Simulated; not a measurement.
The reference is AlNi3 in the Cu3Au type structure (space group Pm-3m, No. 221; a = 3.519 Å; weakly magnetic (sensitive to the mesh)).

All numbers come from PBEsol, PAW, 420 eV (no spin-orbit coupling).

Before the change:

The volume per atom comes out as 10.90 Å³.

Modification: every Ni is replaced by Tl, then cell and atoms are relaxed.

Tabulated Pauling electronegativity and covalent radius: Ni 1.91, 1.24 Å; Tl 1.62, 1.45 Å.

### Question
What happens to the volume per atom?

### Answer
The volume per atom increases by 15.03 Å³ to 25.93 Å³.

The magnetic state is the one reached from the starting moments; the real material's order can differ, and small cells can't hold many antiferromagnetic ones. Whether these cells are dynamically stable was not tested. As relaxed here, AlTl3 is a hypothetical phase, not in the database extracts checked.
